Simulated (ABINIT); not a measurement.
Worked example: self-consistent single point of Na₂S (Fm-3m, 3 atoms in the cell) in ABINIT

Computed with PBE, PAW (JTH v2.0 PBE PAW) (plane waves; ABINIT 10.0.3).

Input:

```
# Na2S, JTH v2.0 PBE PAW
pp_dirpath "./"
pseudos "Na.GGA_PBE-JTH.xml, S.GGA_PBE-JTH.xml"
acell 8.6850268896 8.6850268896 8.6850268896
rprim
         0.0000000000    0.7071067812    0.7071067812
         0.7071067812    0.0000000000    0.7071067812
         0.7071067812    0.7071067812    0.0000000000
natom 3
ntypat 2
znucl 11 16
typat 1 1 2
xcart
         3.0706207042    3.0706207042    3.0706207042
         9.2118621127    9.2118621127    9.2118621127
         0.0000000000    0.0000000000    0.0000000000
ecut 816 eV
pawecutdg 1633 eV
pawxcdev 0
occopt 3
tsmear 0.05 eV
nband 17
kptopt 1
ngkpt 8 8 8
nshiftk 1
shiftk 0 0 0
nstep 60
toldfe 1.0e-09
prtwf 0
prtden 0
enunit 1
```

Output, abridged:

```
 Symmetries : space group Fm -3 m (#225); Bravais cF (face-center cubic)

 -outvars: echo values of preprocessed input variables --------
            acell      8.6850268896E+00  8.6850268896E+00  8.6850268896E+00 Bohr
             ecut      2.99874495E+01 Hartree
           enunit           1
              ixc     -101130
         kptrlatt        8    0    0      0    8    0      0    0    8
          kptrlen      6.94802151E+01
            natom           3
            nband          17
            ngfft          45      45      45
          ngfftdg          64      64      64
             nkpt          29
            nstep          60
             nsym          48
           ntypat           2
           occopt           3
        pawecutdg      6.00116484E+01 Hartree
         pawxcdev           0
            rprim      0.0000000000E+00  7.0710678120E-01  7.0710678120E-01
                       7.0710678120E-01  0.0000000000E+00  7.0710678120E-01
                       7.0710678120E-01  7.0710678120E-01  0.0000000000E+00
          spgroup         225
           toldfe      1.00000000E-09 Hartree
           tsmear      1.83746627E-03 Hartree
            typat      1  1  2
           useylm           1
             xred      2.5000000000E-01  2.5000000000E-01  2.5000000000E-01
                       7.5000000000E-01  7.5000000000E-01  7.5000000000E-01
                       0.0000000000E+00  0.0000000000E+00  0.0000000000E+00
            znucl       11.00000   16.00000

== DATASET  1 ==================================================================

 Real(R)+Recip(G) space primitive vectors, cartesian coordinates (Bohr,Bohr^-1):
 R(1)=  0.0000000  6.1412414  6.1412414  G(1)= -0.0814168  0.0814168  0.0814168
 R(2)=  6.1412414  0.0000000  6.1412414  G(2)=  0.0814168 -0.0814168  0.0814168
 R(3)=  6.1412414  6.1412414  0.0000000  G(3)=  0.0814168  0.0814168 -0.0814168
 Unit cell volume ucvol=  4.6323195E+02 bohr^3
 Angles (23,13,12)=  6.00000000E+01  6.00000000E+01  6.00000000E+01 degrees

 Coarse grid specifications (used for wave-functions):

 getcut: wavevector=  0.0000  0.0000  0.0000  ngfft=  45  45  45
         ecut(hartree)=     29.987   => boxcut(ratio)=   2.05516

 Fine grid specifications (used for densities):

 getcut: wavevector=  0.0000  0.0000  0.0000  ngfft=  64  64  64
         ecut(hartree)=     60.012   => boxcut(ratio)=   2.11313

   9.46624161E+02                                ecore*ucvol(ha*bohr**3)

_setup2: Arith. and geom. avg. npw (full set) are    3633.939    3633.926

--- !BeginCycle
solver: {iscf: 17, nstep: 60, nline: 4, wfoptalg: 10, }
tolerances: {toldfe: 1.00E-09, }
...

     iter   Etot(hartree)      deltaE(h)  residm     nres2
 ETOT  1  -106.57431972149    -1.066E+02 2.711E-01 9.631E+00
 ETOT  2  -106.66524519689    -9.093E-02 9.657E-03 2.460E+00
 ETOT  3  -106.66365277181     1.592E-03 7.691E-04 6.854E-01
 ETOT  4  -106.66364860942     4.162E-06 3.304E-04 9.644E-02
 ETOT  5  -106.66394226525    -2.937E-04 1.366E-04 4.839E-03
 ETOT  6  -106.66401600263    -7.374E-05 6.344E-05 5.677E-04
 ETOT  7  -106.66402979269    -1.379E-05 3.654E-05 3.928E-05
 ETOT  8  -106.66403067633    -8.836E-07 6.504E-05 2.624E-06
 ETOT  9  -106.66403067938    -3.049E-09 5.428E-05 1.174E-08
 ETOT 10  -106.66403067958    -2.025E-10 9.791E-05 3.106E-09
 ETOT 11  -106.66403067959    -1.405E-11 7.396E-05 3.144E-10

 At SCF step   11, etot is converged :
  for the second time, diff in etot=  1.405E-11 < toldfe=  1.000E-09

 Cartesian components of stress tensor (hartree/bohr^3)
  sigma(1 1)= -2.52357837E-05  sigma(3 2)=  0.00000000E+00
  sigma(2 2)= -2.52357837E-05  sigma(3 1)=  0.00000000E+00
  sigma(3 3)= -2.52357837E-05  sigma(2 1)=  0.00000000E+00

 ----iterations are completed or convergence reached----

 reduced coordinates (array xred) for    3 atoms
       0.250000000000      0.250000000000      0.250000000000
       0.750000000000      0.750000000000      0.750000000000
       0.000000000000      0.000000000000      0.000000000000
 cartesian forces (eV/Angstrom) at end:
    1     -0.00000000000000    -0.00000000000000    -0.00000000000000
    2     -0.00000000000000    -0.00000000000000    -0.00000000000000
    3     -0.00000000000000    -0.00000000000000    -0.00000000000000
 frms,max,avg= 0.0000000E+00 0.0000000E+00   0.000E+00  0.000E+00  0.000E+00 e/A
 length scales=  8.685026889600  8.685026889600  8.685026889600 bohr
              =  4.595918285968  4.595918285968  4.595918285968 angstroms
 Fermi (or HOMO) energy (eV) =   1.27881   Average Vxc (eV)=  -7.78784
 Eigenvalues (   eV  ) for nkpt=  29  k points:
 kpt#   1, nband= 17, wtk=  0.00195, kpt=  0.0000  0.0000  0.0000 (reduced coord)
 -50.37981  -50.36706  -22.32614  -22.32614  -22.32614  -22.26922  -22.26922  -22.26922
 -10.26593   -0.09012   -0.09012   -0.09012    2.43923    7.68440    7.68440    7.68440
   9.36396
 prteigrs : prtvol=0 or 1, do not print more k-points.

--- !EnergyTerms
comment             : Components of total free energy in Hartree
kinetic             :  2.26225518488413E+01
hartree             :  3.65738877918179E+01
xc                  : -9.10942318323664E+00
Ewald energy        : -5.11931344124094E+01
psp_core            :  2.04352088463923E+00
local_psp           : -8.03941862913980E+01
spherical_terms     : -2.72072445349213E+01
internal            : -1.06664027896667E+02
'-kT*entropy'       : -2.01887979095553E-14
total_energy        : -1.06664027896667E+02
total_energy_eV     : -2.90247580714995E+03
...

-Cartesian components of stress tensor (GPa)         [Pressure=  7.4246E-01 GPa]
- sigma(1 1)= -7.42462266E-01  sigma(3 2)=  0.00000000E+00
- sigma(2 2)= -7.42462266E-01  sigma(3 1)=  0.00000000E+00
- sigma(3 3)= -7.42462266E-01  sigma(2 1)=  0.00000000E+00

 Calculation completed.
```

The run converged in 11 iterations.

The starting cell comes from a database of computed structures (which also holds hypothetical and non-ambient phases and stackings), without a prior relaxation at this level. Its lattice was rescaled by a random factor within 2.5 % of one.

Cost on one core of a shared machine: roughly 80 s.
